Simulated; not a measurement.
Cost and result by functional for the surface energy, mean of two unlike faces, of the (111) surface of rock-salt TiN in its 1x1 cell (cut with top plane Ti, bottom plane N), outermost plane spacing 1.23 Å in the ideal cut, in the program (plane waves, PAW). Single points on the PBE structure, on one kind of machine; costs are rough ratios of the slab run's core time (references not counted) to the cheapest single point. r2SCAN's cost holds its higher cutoff (500 against 420 eV). Differences are taken against r2SCAN for comparison alone: no measured value is at hand, so the table doesn't rank accuracy.

Model: 10-atom slab, N5Ti5, 11.0 Å thick at the start, 14x14x1 mesh, Fermi-Dirac 0.1 eV, dipole correction, all atoms relaxed; start symmetry kept, larger cells not searched; no spin, no spin-orbit, no U. These notes are the PBE run's.

| functional | relative cost | surface energy, mean of two unlike faces, (J/m²) | less r2SCAN (J/m²) |
|---|---|---|---|
| LDA | 1 | 4.02 | 0.44 |
| PBEsol | 1 | 3.75 | 0.17 |
| RPBE | 1 | 3.07 | -0.52 |
| r2SCAN | 2 | 3.58 | 0.00 |
| PBE (the relaxed run's value) | – | 3.36 | -0.22 |

The values span 0.95 J/m², while the single points' costs differ by a factor of roughly 2. Differences are of unrounded values.

The program is a quantum-chemistry and plane-wave code.
